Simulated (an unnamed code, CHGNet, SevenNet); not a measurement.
## TiGe2 (Fddd, No. 70; start mp-567889): equilibrium volume per atom by level of theory

No measured value is used here.

```
level (code)              value (Å³/atom)
------------------------  ---------------
CHGNet 0.3.0 (CHGNet)               16.18
SevenNet-0 (SevenNet)               16.16
SevenNet-l3i5 (SevenNet)            16.17
LDA (unnamed code)                        15.08
PBE (unnamed code)                        16.15
PBEsol (unnamed code)                         …
PBE-D3(BJ) (unnamed code)                 15.45
PBE-D4 (unnamed code)                         …
```

### Question
Some entries are withheld; supply them.

### Answer

- PBEsol (unnamed code), value (Å³/atom): 15.49
- PBE-D4 (unnamed code), value (Å³/atom): 15.65

CHGNet 0.3.0, SevenNet-0, SevenNet-l3i5, LDA, PBE, PBEsol, PBE-D3(BJ), PBE-D4: the relaxation could not lower the start's symmetry, so the cell can be a saddle point above a distorted one. The unnamed code's density-functional and Hartree–Fock values are scalar-relativistic unless marked +SOC, with PAW data made under PBE.

Machine-learned potentials (CHGNet 0.3.0, SevenNet-0, SevenNet-l3i5) are trained on DFT data, which may include these solids.

A start named mp-… is a Materials Project structure, which can be a computed phase never made.
